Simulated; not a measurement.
Starting structure for a constructed model of the (0001) surface of wurtzite ZnO, Zn-terminated, 2x2 Al adatom at T4 (bottom of the slab: 2 H on 4 bottom sites).

```
CELL_PARAMETERS angstrom
      6.55898     0.00000     0.00000
     -3.27949     5.68024     0.00000
      0.00000     0.00000    30.00000
ATOMIC_POSITIONS crystal
  O  0.33333 0.16667 0.30207
  O  0.83333 0.16667 0.30207
  O  0.33333 0.66667 0.30207
  O  0.83333 0.66667 0.30207
  Zn 0.16667 0.33333 0.32341
  Zn 0.66667 0.33333 0.32341
  Zn 0.16667 0.83333 0.32341
  Zn 0.66667 0.83333 0.32341
  O  0.16667 0.33333 0.39030
  O  0.66667 0.33333 0.39030
  O  0.16667 0.83333 0.39030
  O  0.66667 0.83333 0.39030
  Zn 0.33333 0.16667 0.41164
  Zn 0.83333 0.16667 0.41164
  Zn 0.33333 0.66667 0.41164
  Zn 0.83333 0.66667 0.41164
  O  0.33333 0.16667 0.47853
  O  0.83333 0.16667 0.47853
  O  0.33333 0.66667 0.47853
  O  0.83333 0.66667 0.47853
  Zn 0.16667 0.33333 0.49987
  Zn 0.66667 0.33333 0.49987
  Zn 0.16667 0.83333 0.49987
  Zn 0.66667 0.83333 0.49987
  O  0.16667 0.33333 0.56676
  O  0.66667 0.33333 0.56676
  O  0.16667 0.83333 0.56676
  O  0.66667 0.83333 0.56676
  Zn 0.33333 0.16667 0.58810
  Zn 0.83333 0.16667 0.58810
  Zn 0.33333 0.66667 0.58810
  Zn 0.83333 0.66667 0.58810
  O  0.33333 0.16667 0.65499
  O  0.83333 0.16667 0.65499
  O  0.33333 0.66667 0.65499
  O  0.83333 0.66667 0.65499
  Zn 0.16667 0.33333 0.67633
  Zn 0.66667 0.33333 0.67633
  Zn 0.16667 0.83333 0.67633
  Zn 0.66667 0.83333 0.67633
  H  0.33333 0.16667 0.26774
  H  0.83333 0.66667 0.26774
  Al 0.33333 0.16667 0.73226
```

All values below come from PBE (plane waves to 420 eV, PAW).

Slab: 43 atoms, 13.9 Å thick at the start with caps and adatoms (thin: gaps and levels are the slab's own); k 4x4x1, smearing 0.025 eV, dipole-corrected; 8 atoms held, the rest relaxed; start symmetry kept, larger cells not searched; spin-polarised, no spin-orbit, no U. Held atoms (counted from 1): 9, 10, 11, 12, 13, 14, 15, 16.

Problem. Which atoms move most when this structure relaxes, how far, and what energy is gained?

Solution. the energy falls by 1.06 eV; 1 Al–O bonds formed; 1 O–Zn bonds broke. In PBE it is, or lies within 0.01 eV a 1x1 cell of, the lowest of the 2 structures of its composition computed so far; subsurface sites and larger cells were not tried. Moves over a fifth of the largest (Å, atoms counted from 1):

```tsv
atom	Δx	Δy	Δz
Zn37	-0.58	0.33	0.66
Al43	-0.18	0.11	-0.37
Zn40	-0.04	0.02	-0.39
Zn38	0.17	0.11	0.11
Zn39	-0.01	-0.20	0.11
O33	0.15	-0.09	0.14
```

Path of the relaxation:

```json
[
 {"step": "1", "E − E_final (eV)": "1.062"},
 {"step": "4", "E − E_final (eV)": "0.186"},
 {"step": "6", "E − E_final (eV)": "0.131"},
 {"step": "9", "E − E_final (eV)": "0.041"},
 {"step": "12", "E − E_final (eV)": "0.040"},
 {"step": "15", "E − E_final (eV)": "0.012"},
 {"step": "17", "E − E_final (eV)": "0.002"},
 {"step": "20", "E − E_final (eV)": "0.000"}
]
```
